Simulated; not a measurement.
System: Cu-vacancy pair (Cu on one host Ta site, one Ta site vacant) in rock-salt TaC (neutral cell). The step: the Cu atom itself jumps into the vacancy (Cu-vacancy distance between ideal sites 3.16 Å throughout); the atom moves 1.62 Å along (0.00, 0.26, 0.26) of the unit cell; the moving atom starts with neighbours 2 C at 1.91, 2 C at 2.37 Å and ends with 2 C at 1.91, 2 C at 2.37 Å. DFT values are from the program (plane-wave PAW, 420 eV unless said) in a cell of 64 host sites, spin-restricted, static, with no finite-size correction. Forms of the defect that were not tried may lie lower. For the PBE band: the saddle point's order was not checked, and it lies on a symmetry element of the cell, where a band can be held.

```json
[
 {"Level": "CHGNet universal potential (has no charge state), its own band", "Forward barrier (eV)": "0.50", "Cost of the band or of the saddle's single point": "-"},
 {"Level": "PBE, a 3×3×3 k-point mesh shifted by half a step, band relaxed", "Forward barrier (eV)": "0.19", "Cost of the band or of the saddle's single point": "roughly 3 core-hours"},
 {"Level": "PBE, a 4×4×4 k-point mesh shifted by half a step, same geometries", "Forward barrier (eV)": "0.18", "Cost of the band or of the saddle's single point": "about 15 core-minutes (a rough figure)"},
 {"Level": "r2SCAN at 500 eV, a 3×3×3 k-point mesh shifted by half a step, same geometries", "Forward barrier (eV)": "0.13", "Cost of the band or of the saddle's single point": "very roughly 14 core-minutes"}
]
```

The program is a quantum-chemistry and plane-wave code.
